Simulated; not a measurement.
# TlCl: energy against volume

TlCl (CsCl type, Pm-3m, 29.661 Å³/atom at rest, cube axes along x, y and z) under an equal strain ε along all three axes. PBE in a plane-wave DFT program (PAW, default set), 420 eV, 9×9×9 Γ-centred mesh, Fermi-Dirac smearing 0.05 eV; ions are relaxed within the symmetry of each cell.

Here V stands for volume and E for E less E0.

```csv
volume (Å³/atom),E less E0 (meV/atom),pressure (GPa)
27.071,?,?
27.917,7.95,1.56
28.346,4.37,1.12
28.780,1.89,0.71
29.218,0.45,0.34
29.661,0.00,0.00
30.108,0.46,-0.32
30.560,1.79,-0.62
31.016,3.93,-0.88
31.477,6.83,-1.13
```

Taking the third-order Birch-Murnaghan form, a cubic in V^(-2/3) for E over the 9 complete rows: With u = V^(-2/3) - 0.1044, the rows have u = 0.0042645, 0.0031653, 0.0020812, 0.0010143, -0.0000379, -0.0010734, -0.0020948, -0.0031000, -0.0040915. Least squares gives E = -0.003 + 18.9·u + 422657·u² + 2403578·u³. Residuals (row less fit): 0.000, 0.002, 0.001, -0.004, 0.003, -0.001, 0.000, 0.001, 0.000; standard error 0.003 (degrees of freedom: 5). Its minimum lies at u = -0.0000224, so V0 = (0.1043776)^(-3/2) = 29.65. There d²E/du² = 845000 and d³E/du³ = 1.442e7, so B0 = (4/9) × 29.65^(-7/3) × 845000 × 0.160218 = 22.1 GPa (the last factor turns the table's units into GPa).

Task: Estimate the missing E (V = 27.071); what did the run itself give?

Result: u = 0.0065167, so E = -0.003 + 18.9 × 0.0065167 + 422657 × 0.0065167² + 2403578 × 0.0065167³ = 18.734 meV/atom. The calculation gives 18.71 meV/atom, 0.024 meV/atom below the prediction (0.1 % of the range of E in the table). The row lies outside the fitted rows, so this is an extrapolation. The fitted rows scatter only by rounding.

The two-atom primitive cell is held at cubic symmetry, so distortions that would lower it weren't tested. Other structures, which can take over under pressure, weren't tried. Rows are the converged runs of the series near zero and its far end; series whose fitted rows scatter by over a few per cent of the range, as at a crossing or softening among them, aren't shown in this form.
